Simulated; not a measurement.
Hf: stress against strain

Hf (hcp, P6_3/mmc, 22.548 Å³/atom and stress up to 0.01 GPa in the relaxed cell, c along z) under a strain ε along a direction in the basal plane (axis x), the other axes held. PBE in a plane-wave DFT program (PAW, default set), 420 eV, 21×21×12 Γ-centred mesh, Fermi-Dirac smearing 0.10 eV; ions are relaxed, or left where forces stay under 0.02 eV/Å, within the symmetry of each cell. Stress is positive for a compressed cell.

Here s stands for strain and y for stress xx.

```
strain (%)  stress xx (GPa)
----------  ---------------
-1.50                  2.75
-1.00                  1.81
-0.50                  0.89
0.00                   0.00
0.50                  -0.86
1.00                  -1.69
1.50                  -2.48
3.00                      ?
```

Problem. Using a straight line, estimate the missing y at s = 3.00 from the other rows, showing the fit.

Solution. Means: s 0, y 0.060. About the means, the sum of products is -12.220 and the sum of squares of s is 7.0000; the slope is their ratio. Least squares gives y = 0.060 - 1.7457·s. Residuals (row less fit): 0.071, 0.004, -0.043, -0.060, -0.047, -0.004, 0.079; standard error 0.062 (degrees of freedom: 5). The slope gives the elastic constant C11 = about 170 GPa. At the withheld row, y = 0.060 - 1.7457 × 3.0 = -5.177 GPa. The calculation gives -4.69 GPa, 0.487 GPa above the prediction (6.5 % of the range of y in the table once this value is filled in). The row lies outside the fitted rows, so this is an extrapolation. From the scatter of the fitted rows alone, a prediction at this place has a standard error of 0.096 GPa, so the miss is 5.1 times that.

A polynomial of degree 2 through the 12 other runs of the series gives -4.69 there, so most of the miss is curvature that the fit leaves out. In a metal these values are sensitive to mesh and smearing; energies are taken to zero smearing, stresses follow the free energy. Rows are the converged runs of the series near zero and its far end; series whose fitted rows scatter by over a few per cent of the range, as at a crossing or softening among them, aren't shown in this form, nor equations of state whose B0' disagrees with the runs' pressures. Most that stay on the fit to the last digits aren't either.
